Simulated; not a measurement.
Take YN in the rock salt structure (space group Fm-3m, No. 225) as the base.

```
CELL_PARAMETERS angstrom
      0.00000     2.42808     2.42808
      2.42808     0.00000     2.42808
      2.42808     2.42808     0.00000
ATOMIC_POSITIONS crystal
  Y  0.00000 0.00000 0.00000
  N  0.50000 0.50000 0.50000
```

Cartesian axes are those of the cell as printed.

Level of theory: PBEsol/PAW, no SOC.

Modification: uniaxial strain ε_zz = +3.00 %, all other strain components held at zero, atoms relaxed at fixed cell.

Question: Predict the stress tensor and what it implies for the stiffness.

Answer: Stress of the strained cell less that of the base (GPa, compression positive):
```
  -2.34    0.00    0.00
   0.00   -2.34    0.00
   0.00    0.00   -8.68
```

Then −Δσ_ii/ε with ε = 0.0300 gives secant stiffness values (nonlinear terms included at this strain): C33 ≈ 289 GPa, C13 ≈ 78 GPa and C23 ≈ 78 GPa.

As a check, the harmonic strain energy −½ V₀ Δσ:ε is 12 meV/atom; the computed energy rise is 12 meV/atom.

Whether these cells are dynamically stable was not tested.
